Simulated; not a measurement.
Consider Al vacancy in TiAl3 (I4/mmm), neutral cell. Method: PBE, PAW (plane waves to 420 eV).

Cell of 72 host sites held at the relaxed PBE lattice; a 2×2×2 k-point mesh shifted by half a step; Fermi-Dirac width 0.10 eV, spin-restricted; finite-size errors left in. Static, classical nuclei. Forms of the defect that were not tried may lie lower. The start lies 0.24 eV above the lowest site run (PBE).

Barriers: single points on a 3×3×4 k-point mesh shifted by half a step at the bands' geometries.

Relaxed starting cell (atoms counted from 1):

```xyz
71
Lattice="11.5465 0.0000 0.0000 0.0000 11.5465 0.0000 0.0000 0.0000 8.6116" Properties=species:S:1:pos:R:3 pbc="T T T"
Ti     0.0007    -0.0178    -0.0232
Ti     0.0007     3.8714    -0.0233
Ti     0.0006     7.7001    -0.0140
Ti     3.8438     0.0076    -0.0050
Ti     3.8438     3.8460    -0.0051
Ti     3.8549     7.7000    -0.0081
Ti     7.7040     0.0075    -0.0050
Ti     7.7040     3.8460    -0.0050
Ti     7.6930     7.7001    -0.0081
Al     1.9001     1.9268     0.0385
Al     1.9273     5.7761    -0.0092
Al     1.9273     9.6240    -0.0092
Al     5.7739     1.9268    -0.0037
Al     5.7739     5.7700     0.0026
Al     5.7739     9.6302     0.0026
Al     9.6478     1.9268     0.0385
Al     9.6205     5.7761    -0.0092
Al     9.6205     9.6240    -0.0091
Al     0.0006     5.7635     2.1329
Al     0.0006     9.6366     2.1329
Al     3.8374     1.9268     2.1568
Al     3.8288     5.7550     2.1448
Al     3.8289     9.6450     2.1448
Al     7.7104     1.9268     2.1567
Al     7.7190     5.7550     2.1448
Al     7.7189     9.6450     2.1448
Al     1.8781     0.0493     2.1448
Al     1.8781     3.8042     2.1448
Al     1.9218     7.7001     2.1391
Al     5.7739     0.0056     2.1506
Al     5.7739     3.8479     2.1506
Al     5.7739     7.7000     2.1449
Al     9.6696     0.0493     2.1449
Al     9.6698     3.8041     2.1448
Al     9.6260     7.7000     2.1391
Ti     1.9453     1.9268     4.3130
Ti     1.9198     5.7699     4.2947
Ti     1.9198     9.6302     4.2947
Ti     5.7739     1.9268     4.3037
Ti     5.7739     5.7811     4.2978
Ti     5.7738     9.6190     4.2978
Ti     9.6024     1.9267     4.3129
Ti     9.6280     5.7700     4.2947
Ti     9.6279     9.6302     4.2947
Al     0.0006     0.0274     4.2511
Al     0.0006     3.8261     4.2511
Al     0.0006     7.7001     4.2934
Al     3.8500     0.0001     4.2989
Al     3.8500     3.8535     4.2989
Al     3.8437     7.7001     4.2871
Al     7.6977     0.0001     4.2988
Al     7.6978     3.8535     4.2988
Al     7.7040     7.7001     4.2872
Al     1.9237     0.0037     6.4507
Al     1.9237     3.8499     6.4506
Al     1.9262     7.7001     6.4488
Al     5.7739     0.0012     6.4525
Al     5.7739     3.8525     6.4525
Al     5.7739     7.7001     6.4507
Al     9.6241     0.0037     6.4506
Al     9.6241     3.8499     6.4506
Al     9.6216     7.7001     6.4488
Al     0.0006     1.9268     6.4507
Al     0.0006     5.7790     6.4351
Al     0.0006     9.6212     6.4351
Al     3.8529     1.9268     6.4663
Al     3.8486     5.7748     6.4507
Al     3.8487     9.6253     6.4507
Al     7.6949     1.9268     6.4662
Al     7.6992     5.7748     6.4507
Al     7.6991     9.6253     6.4507
```

End state 1 differs by these moves (Å; atoms that move under 0.08 Å are left out):

| atom | element | Δx | Δy | Δz |
|---|---|---|---|---|
| 27 | Al | -1.83 | 1.83 | 0.00 |

Task: Give the forward and backward barriers to end state 1 at the level PBE, PAW.

Result: forward 0.51 eV, backward 0.51 eV; at the saddle point atom 27 has neighbours 2 Al at 2.65, 4 Al at 2.95; 2 Ti at 2.64 Å. The saddle point's order was not checked, and it lies on a symmetry element of the cell, where a band can be held.
